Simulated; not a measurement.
# The (331) surface of diamond, Cl on a one-bond C at depth 0.2 Å, H on the other 5 dangling bonds (bottom of the slab: built like the top, H on every dangling bond, free)

Calculation: PBE (plane waves to 420 eV, PAW).

Model: 56-atom slab, 10.7 Å thick at the start with caps and adatoms (thin: gaps and levels are the slab's own), 5x4x1 mesh, Fermi-Dirac 0.025 eV, dipole correction, 12 atoms held, the rest relaxed; no symmetry held; no spin, no spin-orbit, no U. In PBE it lies 0.25 eV a 1x1 cell over the lowest computed structure of the same composition (Cl on a one-bond C at depth 0.0 Å, H on the other 5 dangling bonds).

The gap of the slab on its k-mesh is 2.42 eV and the highest filled level below the top vacuum level is 4.73 eV. The energy released by relaxation is 0.80 eV and the cost is around 7 core-minutes (rough).
